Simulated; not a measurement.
The parent structure is SnO (space group P4/nmm, No. 129; layered, stacked along the Cartesian z axis).

```
CELL_PARAMETERS angstrom
      3.79344     0.00000     0.00000
      0.00000     3.79344     0.00000
      0.00000     0.00000     4.76425
ATOMIC_POSITIONS crystal
  Sn 0.00000 0.50000 0.74060
  Sn 0.50000 0.00000 0.25940
  O  0.50000 0.50000 0.50000
  O  0.00000 0.00000 0.50000
```

The values are results of r2SCAN+rVV10 (PAW, spin-orbit coupling left out), not measurements.

Base values:

* **Band gap**: 0.009 eV (nearly closed)
* **Gap character**: indirect, Γ → M

One thing is altered: an isotropic linear strain of +0.60 %; the atoms relax in the strained cell.

Task: What happens to the band gap, energy relative to the base and gap character?

Result: The band gap becomes 0.18 eV (base: 0.009 eV); the energy goes up by 0.9 meV/atom; the gap stays indirect, with the valence band maximum at or very near Γ and the conduction band minimum at M.

No phonon test of stability was made. The base started in Cmce and relaxed to P4/nmm at this level. The final runs are not spin-polarised. A zero or small gap of SnO can be the functional's error rather than a property of the material.
